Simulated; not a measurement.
Base system: GaSb in the zinc blende structure (space group F-43m, No. 216; a = 6.1335 Å). Axes: x, y, z lie along the cube axes.

Structures relaxed with r2SCAN, PAW, 500 eV (no SOC), earlier PAW set.

Base:

Simulated powder pattern, Cu Kα1, λ = 1.54056 Å (kinematic, ideal powder, no thermal factors, no anomalous dispersion; the 10 strongest lines at most, above 2 %, up to 2θ = 90°):

| 2θ (°) | I/Imax (%) | hkl |
|---|---|---|
| 25.13 | 100 | (111) |
| 29.09 | 5.8 | (200) |
| 41.61 | 73 | (220) |
| 49.23 | 47 | (311) |
| 60.31 | 12 | (400) |
| 66.38 | 19 | (331) |
| 68.34 | 2.0 | (420) |
| 75.94 | 24 | (422) |
| 81.47 | 14 | (511) |

One thing is altered: compressive biaxial strain of 2.16 % in the plane normal to [001], as in epitaxy on a mismatched substrate; the out-of-plane cell vector and the atoms relax.

Q: How do the reflections move or split?

A: 
Simulated powder pattern, Cu Kα1, λ = 1.54056 Å (kinematic, ideal powder, no thermal factors, no anomalous dispersion; the 10 strongest lines at most, above 2 %, up to 2θ = 90°):

```json
[
 {"2θ (°)": "25.35", "d (Å)": "3.510", "I/Imax (%)": "100", "hkl": "(111)"},
 {"2θ (°)": "41.71", "d (Å)": "2.164", "I/Imax (%)": "50", "hkl": "(220)"},
 {"2θ (°)": "42.58", "d (Å)": "2.122", "I/Imax (%)": "23", "hkl": "(202)"},
 {"2θ (°)": "48.68", "d (Å)": "1.869", "I/Imax (%)": "17", "hkl": "(131)"},
 {"2θ (°)": "50.20", "d (Å)": "1.816", "I/Imax (%)": "30", "hkl": "(311)"},
 {"2θ (°)": "61.79", "d (Å)": "1.500", "I/Imax (%)": "7.6", "hkl": "(400)"},
 {"2θ (°)": "66.63", "d (Å)": "1.402", "I/Imax (%)": "13", "hkl": "(331)"},
 {"2θ (°)": "75.55", "d (Å)": "1.258", "I/Imax (%)": "8.3", "hkl": "(242)"},
 {"2θ (°)": "77.33", "d (Å)": "1.233", "I/Imax (%)": "15", "hkl": "(422)"},
 {"2θ (°)": "83.52", "d (Å)": "1.157", "I/Imax (%)": "6.8", "hkl": "(511)"}
]
```

The indices refer to the base's conventional cell, with its axes reordered for the strained crystal: the second index, k, counts along the strain normal (z), while h and l count along the two compressed in-plane axes; one index is shown for lines that coincide. The space group is now I-4m2 (No. 119).

Stability against distortions was not tested.
